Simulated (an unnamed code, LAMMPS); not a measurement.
## Σ145 (980) [001] symmetric tilt, annealed from start 1, in Si (diamond structure)

Cell 65.87 × 16.41 × 25.87 Å, Si1368, 1368 atoms. Prepared with modified Tersoff potential of Kumagai et al. (Si.tersoff.mod) (LAMMPS): 40 ps at 1250 K, cooling over 40 ps and minimisation with the cell free along the normal, at the potential's lattice parameter; then scaled to the PBE one. 

That structure was relaxed on with the unnamed code with PBE, support functions at accuracy medium on the grid of 420 eV. Basis: localised support functions (accuracy medium) on a full density matrix. k-points: zone centre alone; occupations: Fermi-Dirac, 0.020 eV; spin polarisation not allowed. Spin-orbit coupling is left out.

The relaxation was stopped after a set number of steps, with force components up to 0.403 eV/Å left.

### Question
What does DFT change in the classical structure?

### Answer
The energy falls by 8.8 meV an atom over 14 steps; atoms move by 0.134 Å root mean square, 1.17 Å at most.
```json
[
 {"quantity": "3-fold atoms (%)", "classical minimum": "0.1", "after DFT steps": "0.8"},
 {"quantity": "4-fold atoms (%)", "classical minimum": "92.8", "after DFT steps": "95.7"},
 {"quantity": "5-fold atoms (%)", "classical minimum": "6.2", "after DFT steps": "3.4"},
 {"quantity": "6-fold atoms (%)", "classical minimum": "0.9", "after DFT steps": "0.1"},
 {"quantity": "spread of bond angles (°)", "classical minimum": "11.0", "after DFT steps": "9.4"},
 {"quantity": "energy over the crystal(s), each by its own level (eV/atom)", "classical minimum": "0.094", "after DFT steps": "0.094"}
]
```
